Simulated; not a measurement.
Amorphous cells of 8 compositions: the gap between the highest filled and lowest empty level at the zone centre, by PBE and by a single point of HSE06 on the same geometry (PBE, scalar-relativistic without spin-orbit coupling (plane waves to 420 eV, PAW); exact exchange cut at the cells' faces). The networks come from melt-quench runs on the CHGNet potential at compositions and starting densities chosen by hand, with anions pushed apart in the CHGNet dynamics, and DFT then relaxed them. The cells are small and were quenched far faster than real films, so single cells scatter. Defect or tail levels can set these gaps. The rows are the first to finish with both values and no moments.

```
cell                             PBE gap x (eV)  HSE06 gap y (eV)
-------------------------------  --------------  ----------------
A (In15Ga15Zn15O60, 5.49 g/cm3)            0.76              2.31
B (Sb24O36, 4.48 g/cm3)                    2.49          withheld
C (Si12Sn12O36, 3.72 g/cm3)                2.69              3.57
D (Si12Ga12O42, 3.33 g/cm3)                2.82              4.59
E (La6Nb12O39, 4.97 g/cm3)                 3.15              4.49
F (Zr40O80, 5.53 g/cm3)                    3.26              4.76
G (La6B18O36, 3.44 g/cm3)                  4.15              6.25
H (B26Li6O42, 1.88 g/cm3)                  4.57              6.22
```

Q: Fit a straight line through the 7 full rows and predict the withheld value for B (Sb24O36, 4.48 g/cm3).

A: Means: x = 3.057, y = 4.599. Slope = Σ(Δx Δy) / Σ(Δx²) = 9.917 / 9.001 = 1.1; the r.m.s. residual is 0.330. Prediction: 4.599 + 1.1 × (2.49 − 3.057) = 3.97. The run gave 3.45, 0.52 below the line.
